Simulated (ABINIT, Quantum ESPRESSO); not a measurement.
An ABINIT input for a self-consistent single point of P (P1, 4 atoms in the cell) (DFT, PBE, plane waves, PAW (JTH v2.0 PBE PAW)):

```
# P, JTH v2.0 PBE PAW
pp_dirpath "./"
pseudos "P.GGA_PBE-JTH.xml"
acell 5.4951455850 5.4951455850 4.3800000000 Angstrom
rprim
         0.3011749142   -0.9535689126   -0.0000000000
         0.3011749142    0.9535689126    0.0000000000
         0.0000000000    0.0000000000    1.0000000000
natom 4
ntypat 1
znucl 15
typat 1 1 1 1
xred
         0.0989850000    0.8986720000    0.9178370000
         0.3961580000    0.6013270000    0.4111790000
         0.5947290000    0.3898570000    0.5851190000
         0.9101280000    0.1101440000    0.0858660000
ecut 571 eV
pawecutdg 1143 eV
pawxcdev 0
ixc 11
occopt 3
tsmear 0.02 eV
nband 15
kptopt 1
ngkpt 5 5 4
nshiftk 1
shiftk 0 0 0
nstep 50
tolvrs 1.0e-10
prtwf 0
prtden 0
```

Task: Write the same calculation as an input for Quantum ESPRESSO.

Result: This is the input that was run; spellings and numerical settings could be chosen otherwise.

```fortran
&CONTROL
   calculation = 'scf'
   outdir = './tmp'
   pseudo_dir = './'
   tprnfor = .true.
   tstress = .true.
/
&SYSTEM
   ibrav = 0
   nat = 4
   ntyp = 1
   ecutwfc = 40
   ecutrho = 320
   occupations = 'smearing'
   smearing = 'fermi-dirac'
   degauss = 0.00147
/
&ELECTRONS
   conv_thr = 1.0d-10
   mixing_beta = 0.4
/
ATOMIC_SPECIES
P     30.9738  P.pbe-n-rrkjus_psl.1.0.0.UPF
ATOMIC_POSITIONS {crystal}
P     0.098985000    0.898672000    0.917837000
P     0.396158000    0.601327000    0.411179000
P     0.594729000    0.389857000    0.585119000
P     0.910128000    0.110144000    0.085866000
K_POINTS {automatic}
5 5 4  0 0 0
CELL_PARAMETERS {angstrom}
   1.655000000    -5.240000000     0.000000000
   1.655000000     5.240000000     0.000000000
   0.000000000     0.000000000     4.380000000
```

Basis settings and potentials, where a program has them, do not carry over. This input uses DFT, PBE, plane waves, SSSP 1.1.2 efficiency (PBE) pseudopotentials.

The starting cell has typed, rounded lattice constants, without a prior relaxation at this level. Its atoms were displaced at random from the sites of space group no. 64.
